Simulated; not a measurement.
## A computed series for SnSe: response to strain

Consider SnSe in the GeS type structure (space group Pnma, No. 62; a = 11.536 Å, b = 4.121 Å, c = 4.578 Å; layered, stacked along the Cartesian x axis). Axes: x, y, z lie along a, b, c of the conventional cell.

Strains are applied to the cell and any free atomic positions relax; under biaxial strain the out-of-plane vector relaxes too.

The values are results of r2SCAN+rVV10 (PAW, without spin-orbit coupling), not measurements.

Notes on the quantities. pressure: mean of the normal stresses, compression positive.

| change | pressure | gap character | smallest direct gap |
|---|---|---|---|
| base | 0.00 GPa | indirect, k = (0, 0, 0.429) in the run's primitive reciprocal basis → Y–Γ (33 % along) | 1.18 eV |
| biaxial strain −0.25 %, plane normal [001], relaxed out of plane | 0.08 GPa | indirect, Γ–Z (60 % along) → Y–Γ (33 % along) | 1.19 eV |
| biaxial strain +1.05 %, plane normal [001], relaxed out of plane | -0.30 GPa | indirect, k = (0, 0, 0.429) in the run's primitive reciprocal basis → Y–Γ (33 % along) | 1.16 eV |
| biaxial strain +4.24 %, plane normal [001], relaxed out of plane | -1.08 GPa | indirect, Y–Γ (33 % along) → Γ | 1.17 eV |
| isotropic strain −5.52 % | 8.9 GPa | – | – |
| isotropic strain −0.92 % | ___ | indirect, k = (0, 0, 0.429) in the run's primitive reciprocal basis → Y–Γ (33 % along) | ___ |
| uniaxial strain ε_zz = −5.07 % | 1.69 GPa | indirect, k = (0, 0, 0.429) in the run's primitive reciprocal basis → Γ | 0.90 eV |

Q: What belongs in the blanks?

A: 
- isotropic strain −0.92 %, pressure: 0.96 GPa
- isotropic strain −0.92 %, smallest direct gap: 1.10 eV

The mesh was chosen for an insulator and is coarse for the gapless case. Stability against distortions was not tested. All final runs are without spin polarisation.
